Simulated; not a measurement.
Consider the formation energy of the neutral Be_Si in Si (diamond, Fd-3m). Reaction: Be (hcp) + 63 Si (diamond) → cell A.

Cell A: a supercell of 64 sites of Si (diamond, Fd-3m) with Be on a Si site (4 Si at 2.23 Å); spin state with PBE: run without spin, k-point mesh 2×2×2.
```
CELL_PARAMETERS angstrom
     10.93998     0.00000     0.00000
      0.00000    10.93998     0.00000
      0.00000     0.00000    10.93998
ATOMIC_POSITIONS crystal
  Si 0.00000 0.00000 0.00000
  Si 0.87458 0.62457 0.12542
  Si 0.99989 0.74954 0.25046
  Si 0.87472 0.87472 0.87472
  Si 0.25046 0.00011 0.25046
  Si 0.12542 0.62457 0.87458
  Si 0.25046 0.74954 0.99989
  Si 0.12528 0.87472 0.12528
  Si 0.00000 0.00000 0.50000
  Si 0.87363 0.62464 0.62464
  Si 0.00011 0.74954 0.74954
  Si 0.87458 0.87458 0.37543
  Si 0.25046 0.99989 0.74954
  Si 0.12637 0.62464 0.37536
  Si 0.25229 0.74771 0.50201
  Si 0.12542 0.87458 0.62457
  Si 0.00000 0.50000 0.00000
  Si 0.87472 0.12528 0.12528
  Si 0.00011 0.25046 0.25046
  Si 0.87458 0.37543 0.87458
  Si 0.25229 0.49799 0.25229
  Si 0.12528 0.12528 0.87472
  Si 0.25046 0.25046 0.00011
  Si 0.12542 0.37543 0.12542
  Si 0.00000 0.50000 0.50000
  Si 0.87458 0.12542 0.62457
  Si 0.99989 0.25046 0.74954
  Si 0.87363 0.37536 0.37536
  Si 0.25229 0.50201 0.74771
  Si 0.12542 0.12542 0.37543
  Si 0.25229 0.25229 0.49799
  Si 0.12637 0.37536 0.62464
  Si 0.50000 0.00000 0.00000
  Si 0.37536 0.62464 0.12637
  Si 0.50201 0.74771 0.25229
  Si 0.37543 0.87458 0.87458
  Si 0.74954 0.99989 0.25046
  Si 0.62464 0.62464 0.87363
  Si 0.74954 0.74954 0.00011
  Si 0.62457 0.87458 0.12542
  Si 0.50000 0.00000 0.50000
  Si 0.38211 0.61789 0.61789
  Si 0.49799 0.74771 0.74771
  Si 0.37536 0.87363 0.37536
  Si 0.74954 0.00011 0.74954
  Si 0.61789 0.61789 0.38211
  Si 0.74771 0.74771 0.49799
  Si 0.62464 0.87363 0.62464
  Si 0.50000 0.50000 0.00000
  Si 0.37543 0.12542 0.12542
  Si 0.49799 0.25229 0.25229
  Si 0.37536 0.37536 0.87363
  Si 0.74771 0.50201 0.25229
  Si 0.62457 0.12542 0.87458
  Si 0.74954 0.25046 0.99989
  Si 0.62464 0.37536 0.12637
  Be 0.50000 0.50000 0.50000
  Si 0.37536 0.12637 0.62464
  Si 0.50201 0.25229 0.74771
  Si 0.38211 0.38211 0.38211
  Si 0.74771 0.49799 0.74771
  Si 0.62464 0.12637 0.37536
  Si 0.74771 0.25229 0.50201
  Si 0.61789 0.38211 0.61789
```

Reference: Be (hcp, P6₃/mmc), 2 atoms in the cell, k-point mesh 30×30×16 on the run's own vectors. Conventional cell: a = b = 2.264 Å, c = 3.563 Å, α = β = 90.00°, γ = 120.00°.

Reference: Si (diamond, Fd-3m), 64 atoms in the cell, the relaxed perfect crystal repeated, atoms not moved again, k-point mesh 2×2×2 on the run's own vectors.

All numbers come from an electronic-structure code, plane waves with PAW, the program's default PAW set, cutoff 420 eV, 500 eV for r2SCAN. The structures are at rest with PBE, within the held lattices; other levels are single points on them. For Be (hcp), HSE06 runs on a coarser k-point mesh, mended by the PBE difference between the two meshes; the 64-site cells keep their 2×2×2 mesh. Some cells are metallic or hold partly filled levels, where a hybrid on a coarse mesh is less sure. Neutral cells; Fermi-Dirac smearing of at most 0.10 eV in the solids, energies taken to zero width. The lattices are those relaxed with PBE, so at other levels the solids can be strained, which adds to the spread. Larger cells are relaxed from a start prepared with the learned potential CHGNet till forces fall under 0.03 eV/Å, which some starts already meet. A dispersion term (D3(BJ), or D4 for r2SCAN) was computed beside these levels and is taken off wherever the name lacks it. No zero-point or thermal terms. No structure search was made; lower ones may exist. Values are for these cell sizes. Mesh and cell size may move defect energies by 0.1 eV or more.

Question: Estimate the value that r2SCAN returns for this input.

Answer: 2.06 eV, for Be (hcp) + 63 Si (diamond) → cell A.

Question: How does the value move with the functional?

Answer: 
```
Level  value (eV)  less r2SCAN
-----  ----------  -----------
HSE06        2.50         0.44
```

The levels shown span 0.44 eV, from r2SCAN (2.06) to HSE06 (2.50).
